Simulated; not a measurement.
This concerns the formation energy of SnSiGeC (R3m) from the elements. Reaction: C (graphite) + Si (diamond) + Ge (diamond) + Sn (white tin) → SnSiGeC (R3m). A negative value means that the right-hand side lies lower. The value is per atom of the solid.

SnSiGeC (R3m), 4 atoms in the cell; this is a structure built by hand that this text hasn't matched to a measured one, k-point mesh 12×12×12 on the run's own vectors.
```xyz
4
Lattice="-1.8664 3.2327 0.0000 -3.7329 0.0000 0.0000 -1.8664 1.0776 6.1315" Properties=species:S:1:pos:R:3 pbc="T T T"
C     -3.7329     4.3103     5.9730
Si    -1.8664     1.0776     4.0851
Ge    -3.7329     2.1552     3.1834
Sn    -3.7329     2.1552     0.5543
```

C (graphite, P6₃/mmc), 4 atoms in the cell, k-point mesh 18×18×6 on the run's own vectors. Conventional cell: a = 2.4650 Å, b = 2.4650 Å, c = 6.7419 Å, α = 90.00°, β = 90.00°, γ = 120.00°.

Si (diamond, Fd-3m), 2 atoms in the cell, k-point mesh 10×10×10 on the run's own vectors. Conventional cell: a = b = c = 5.4214 Å, α = β = γ = 90.00°.

Ge (diamond, Fd-3m), 2 atoms in the cell, k-point mesh 10×10×10 on the run's own vectors. Conventional cell: a = 5.6998 Å, b = 5.6998 Å, c = 5.6998 Å, α = 90.00°, β = 90.00°, γ = 90.00°.

Sn (white tin, I4₁/amd), 2 atoms in the cell, k-point mesh 22×22×22 on the run's own vectors. Conventional cell: a = b = 5.863 Å, c = 3.168 Å, α = β = γ = 90.00°.

Plane-wave PAW calculations with the program, its default PAW set, cutoff 420 eV, 500 eV for r2SCAN. The structures are at rest with PBE+D3(BJ); other levels are single points on them. Neutral cells; Fermi-Dirac smearing of at most 0.10 eV in the solids, energies taken to zero width. The lattices are those relaxed with PBE+D3(BJ), so at other levels the solids can be strained, which adds to the spread. A dispersion term (D3(BJ), or D4 for r2SCAN) was computed beside these levels and is taken off wherever the name lacks it. No zero-point or thermal terms. The runs are scalar-relativistic, without spin-orbit coupling.

### Question
What value does PBE+D3(BJ) give?

### Answer
0.38 eV/atom, for C (graphite) + Si (diamond) + Ge (diamond) + Sn (white tin) → SnSiGeC (R3m).

### Question
What do the other levels give, and how wide is the spread?

### Answer
```csv
Functional,value (eV/atom),less PBE+D3(BJ)
PBE,0.39,0.01
r2SCAN+D4,0.33,-0.05
```

The levels shown span 0.06 eV/atom, from r2SCAN+D4 (0.33) to PBE (0.39).
